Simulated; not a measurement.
In a bare Ag wire along [110], 7 atoms a period, spin-degenerate bands cross the Fermi level 6 times between Γ and the zone edge.

Level of theory: PBE (plane waves to 420 eV, PAW). Mesh 1×1×22. No spin polarisation. It repeats along c; a and b span vacuum. An idealised model, cut from the bulk lattice. Symmetry and one short period hold its shape; lower forms weren't sought. Values not marked SOC lack spin–orbit coupling.

### Question
What are the conductance and the two-terminal resistance of a perfect, endless piece?

### Answer
Each crossing on the half of the zone with k > 0 has a partner at −k, so it gives one mode in each direction. Counting spin there are 12 modes, each carrying e²/h = 38.74 μS. G = 12 × 38.74 = 464.9 μS and R = 1/G = 2.15 kΩ, whatever the length. Scattering by phonons, roughness and contacts can only raise R.
